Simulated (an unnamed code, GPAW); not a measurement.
A GPAW input for a self-consistent single point of SiNi (P2_13, 8 atoms in the cell) (DFT LDA (Perdew-Wang 92), plane waves, GPAW PAW datasets LDA (gpaw-data 1.0.1)):

```python
from ase import Atoms
from ase.units import GPa
from gpaw import GPAW, PW

atoms = Atoms(['Si', 'Si', 'Si', 'Si', 'Ni', 'Ni', 'Ni', 'Ni'],
              cell=[[4.486576, 0.000000, 0.000000],
                    [0.000000, 4.486576, 0.000000],
                    [0.000000, 0.000000, 4.486576]],
              positions=[[2.930497, 0.687209, 1.556079],
                         [3.799367, 3.799367, 3.799367],
                         [0.687209, 1.556079, 2.930497],
                         [1.556079, 2.930497, 0.687209],
                         [1.572545, 3.815833, 2.914031],
                         [0.670743, 0.670743, 0.670743],
                         [3.815833, 2.914031, 1.572545],
                         [2.914031, 1.572545, 3.815833]],
              pbc=True)

calc = GPAW(mode=PW(850),
            xc='LDA',
            kpts={'size': (8, 8, 8), 'gamma': True},
            occupations={'name': 'methfessel-paxton', 'width': 0.2, 'order': 0},
            nbands=-16,
            symmetry={'symmorphic': False, 'tolerance': 0.0005},
            maxiter=100,
            txt='-')

atoms.calc = calc

energy = atoms.get_potential_energy()
print('Energy (eV):', round(energy, 6))
forces = atoms.get_forces()
print('Forces (eV/Ang):')
print(forces.round(5))
stress = atoms.get_stress()
print('Stress (GPa, Voigt):', (stress / GPa).round(4))
```

Q: Translate this input to the unnamed code.

A: One input that does it (others would too):

Unnamed-code input:
```yaml
crystal:
  lattice:
    - [4.486576, 0.000000, 0.000000]
    - [0.000000, 4.486576, 0.000000]
    - [0.000000, 0.000000, 4.486576]
  atoms:
    - { symbol: Si, position: [0.653170, 0.153170, 0.346830] }
    - { symbol: Si, position: [0.846830, 0.846830, 0.846830] }
    - { symbol: Si, position: [0.153170, 0.346830, 0.653170] }
    - { symbol: Si, position: [0.346830, 0.653170, 0.153170] }
    - { symbol: Ni, position: [0.350500, 0.850500, 0.649500] }
    - { symbol: Ni, position: [0.149500, 0.149500, 0.149500] }
    - { symbol: Ni, position: [0.850500, 0.649500, 0.350500] }
    - { symbol: Ni, position: [0.649500, 0.350500, 0.850500] }
basis:
  ecutwfc: 420.0
kpoints:
  mp_grid: { grid: [8, 8, 8] }
hamiltonian:
  xc: lda
  pseudopotentials: { paw: { folder: ./paw }, kind: paw }
scf:
  occupations: { method: gaussian, width: 0.2 }
output:
  forces: true
  eigenvalues: true
  stress: true
```

Basis, cutoffs, solver keys and any potentials are the target program's own. This input uses DFT, LDA (PW92), plane waves, PAW files made with PBE. LDA parametrisations can differ slightly between programs.

The starting cell comes from a database of computed structures (which also holds hypothetical and non-ambient phases and stackings), without a prior relaxation at this level. Its lattice was rescaled by a random factor within 2.5 % of one.
